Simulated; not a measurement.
Band offsets of HgS less BeTe at a (110) junction, both in the zinc blende type (HgS held in this type, which need not be the stable form) on the lattice of BeTe, plain interfaces, from a 7/7 superlattice relaxed at PBE. Every level ran on that geometry; hybrids on coarser meshes.

Levels used, each named beside its values: PBE (plane waves to 420 eV, PAW); HSE06 (plane waves to 420 eV, PAW); HSE06 with spin-orbit coupling (plane waves to 420 eV, PAW). Geometries and values that name no level are of the first. Values not marked SOC have no spin–orbit coupling. Its k-point mesh 8×6×1, Fermi–Dirac width 0.01 eV. HSE06 ran on meshes of its own (5×4×5, 4×3×1, 4×3×4); its edges and gaps are taken over the mesh and over extra points off it, mostly where PBE has its edges.

```json
[
 {"level": "HSE06", "valence offset (eV)": "-0.30", "conduction offset (eV)": "-2.71", "alignment": "–"},
 {"level": "HSE06+SOC", "valence offset (eV)": "-0.54", "conduction offset (eV)": "-2.65", "alignment": "type III"}
]
```

**Question.** Why is there no PBE row?

**Answer.** PBE closes the gap, or all but closes it, in a layer or in the superlattice, so band counts don't tell its edges and its line-up can't be trusted.
